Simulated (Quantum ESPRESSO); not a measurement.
Input and output of a self-consistent single point for the (001) slab of Na (cut from a parent of space group no. 229; 6 atoms in the cell) (Quantum ESPRESSO).

Method: LDA (PZ), GBRV 1.5 ultrasoft (LDA) pseudopotentials (plane waves; Quantum ESPRESSO 7.5).

```
CELL_PARAMETERS angstrom
      4.14872     0.00000     0.00000
      0.00000     4.14872     0.00000
      0.00000     0.00000    26.52010
ATOMIC_POSITIONS crystal
  Na 0.00000 0.00000 0.38099
  Na 0.50000 0.50000 0.30166
  Na 0.00000 0.00000 0.53967
  Na 0.50000 0.50000 0.46033
  Na 0.00000 0.00000 0.69834
  Na 0.50000 0.50000 0.61901
```

Reference input (self-consistent single point, DFT, PBE, plane waves, SSSP 1.1.2 precision (PBE) pseudopotentials): ecutwfc = 75 Ry; occupations = smearing; smearing = gaussian; degauss = 0.019992 Ry; mixing_mode = local-TF; potentials = {Na: Na_ONCV_PBE-1.0.oncvpsp.upf}; K_POINTS = automatic 5 5 1 0 0 0; conv_thr = 1e-10 Ry; mixing_beta = 0.3. This run's input differs from it in these lines:

```diff
@@ -12,3 +12,4 @@
    ntyp = 1
-   ecutwfc = 75
+   ecutwfc = 40
+   ecutrho = 200
    occupations = 'smearing'
@@ -23,3 +24,3 @@
 ATOMIC_SPECIES
-Na    22.9898  Na_ONCV_PBE-1.0.oncvpsp.upf
+Na    22.9898  na_lda_v1.5.uspp.F.UPF
 CELL_PARAMETERS {angstrom}
```

Output (repeated stretches shortened):

```
     Self-consistent Calculation

     iteration #  1     ecut=    40.00 Ry     beta= 0.30

     Threshold (ethr) on eigenvalues was too large:
     Diagonalizing with lowered threshold

     negative rho (up, down):  4.060E-05 0.000E+00

     total energy              =    -570.75268159 Ry
     estimated scf accuracy    <       0.17256419 Ry

     iteration #  2     ecut=    40.00 Ry     beta= 0.30

     total energy              =    -570.73271441 Ry
     estimated scf accuracy    <       0.11813407 Ry

     iteration #  3     ecut=    40.00 Ry     beta= 0.30

     total energy              =    -570.74029139 Ry
     estimated scf accuracy    <       0.00617670 Ry

   [... 21 blocks of this kind left out ...]

     iteration # 25     ecut=    40.00 Ry     beta= 0.30

     negative rho (up, down):  2.080E-06 0.000E+00

     total energy              =    -570.73952601 Ry
     estimated scf accuracy    <          1.1E-10 Ry

     iteration # 26     ecut=    40.00 Ry     beta= 0.30

     negative rho (up, down):  1.650E-06 0.000E+00
     End of self-consistent calculation

     the Fermi energy is    -0.7040 ev

!    total energy              =    -570.73952602 Ry
     estimated scf accuracy    <          4.6E-11 Ry
     smearing contrib. (-TS)   =      -0.01035381 Ry
     internal energy E=F+TS    =    -570.72917221 Ry

     convergence has been achieved in  26 iterations

     Forces acting on atoms (cartesian axes, Ry/au):

     atom    1 type  1   force =     0.00000000    0.00000000    0.00015793
     atom    2 type  1   force =     0.00000000    0.00000000    0.00063102
     atom    3 type  1   force =     0.00000000    0.00000000   -0.00146385
     atom    4 type  1   force =     0.00000000    0.00000000    0.00146385
     atom    5 type  1   force =     0.00000000    0.00000000   -0.00063102
     atom    6 type  1   force =     0.00000000    0.00000000   -0.00015793

     Total force =     0.002265     Total SCF correction =     0.000023

          total   stress  (Ry/bohr**3)                   (kbar)     P=       -4.02
  -0.00003767   0.00000000   0.00000000           -5.54        0.00        0.00
   0.00000000  -0.00003767   0.00000000            0.00       -5.54        0.00
   0.00000000   0.00000000  -0.00000662            0.00        0.00       -0.97

   JOB DONE.
```

The run converged in 26 iterations. Against the reference run the largest force goes from 0.069 to 0.038 eV/Å.

The starting cell comes from a database of computed structures (which also holds hypothetical and non-ambient phases and stackings), without a prior relaxation at this level. The slab is cut from that crystal, and its faces are unrelaxed. Its lattice was rescaled in the plane by a random factor within 2.5 % of one.

Cost on one core of a shared machine: roughly 2 min.
